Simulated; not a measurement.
Starting structure for the (30-31) surface of hcp Tl in its 1x1 cell, outermost plane spacing 0.51 Å in the ideal cut.

```xyz
22
Lattice="3.5790 0.0000 0.0000 -1.7895 17.2824 0.0000 0.0000 0.0000 27.0000" Properties=species:S:1:pos:R:3 pbc="T T T"
Tl     1.7895     1.2086     8.1639
Tl     1.7895    15.5179     8.6721
Tl     1.7895     6.7841     9.1803
Tl     0.0000     3.8110     9.6885
Tl     1.7895    12.3596    10.1967
Tl     0.0000     9.3866    10.7049
Tl     0.0000     0.6527    11.2131
Tl     0.0000    14.9621    11.7213
Tl     0.0000     6.2282    12.2295
Tl     1.7895     3.2552    12.7377
Tl     0.0000    11.8037    13.2459
Tl     1.7895     8.8307    13.7541
Tl     1.7895     0.0969    14.2623
Tl     1.7895    14.4062    14.7705
Tl     1.7895     5.6724    15.2787
Tl     0.0000     2.6993    15.7869
Tl     1.7895    11.2479    16.2951
Tl     0.0000     8.2748    16.8033
Tl     1.7895    16.8234    17.3115
Tl     0.0000    13.8503    17.8197
Tl     0.0000     5.1165    18.3279
Tl     1.7895     2.1434    18.8361
```

All values below come from PBE (plane waves to 420 eV, PAW).

Slab: 22 atoms, 10.7 Å thick at the start; k 11x3x1, smearing 0.1 eV, dipole-corrected; all atoms relaxed; held to the part of the start's symmetry that mesh and held atoms allow; no spin, no spin-orbit, no U.

Q: Which atoms move most when this structure relaxes, how far, and what energy is gained?

A: the energy falls by 0.066 eV. Moves over a fifth of the largest (Å, atoms counted from 1):

```json
[
 {"atom": "Tl1", "Δx": "0.00", "Δy": "-0.01", "Δz": "0.27"},
 {"atom": "Tl22", "Δx": "0.00", "Δy": "0.01", "Δz": "-0.27"},
 {"atom": "Tl2", "Δx": "0.01", "Δy": "-0.01", "Δz": "0.19"},
 {"atom": "Tl21", "Δx": "-0.01", "Δy": "0.01", "Δz": "-0.19"},
 {"atom": "Tl7", "Δx": "0.00", "Δy": "0.01", "Δz": "0.14"},
 {"atom": "Tl16", "Δx": "0.00", "Δy": "-0.01", "Δz": "-0.14"},
 {"atom": "Tl3", "Δx": "0.00", "Δy": "0.00", "Δz": "0.11"},
 {"atom": "Tl20", "Δx": "0.00", "Δy": "0.00", "Δz": "-0.11"},
 {"atom": "Tl8", "Δx": "0.01", "Δy": "0.00", "Δz": "0.09"},
 {"atom": "Tl15", "Δx": "-0.01", "Δy": "0.00", "Δz": "-0.09"},
 {"atom": "Tl6", "Δx": "0.01", "Δy": "0.05", "Δz": "-0.02"},
 {"atom": "Tl10", "Δx": "0.01", "Δy": "0.01", "Δz": "-0.06"},
 {"atom": "Tl13", "Δx": "-0.01", "Δy": "-0.01", "Δz": "0.06"},
 {"atom": "Tl17", "Δx": "-0.01", "Δy": "-0.05", "Δz": "0.02"}
]
```

Path of the relaxation:

```json
[
 {"step": "1", "E − E_final (eV)": "0.066", "largest force component (eV/Å)": "0.131"},
 {"step": "2", "E − E_final (eV)": "0.021", "largest force component (eV/Å)": "0.076"},
 {"step": "3", "E − E_final (eV)": "0.000", "largest force component (eV/Å)": "0.017"}
]
```
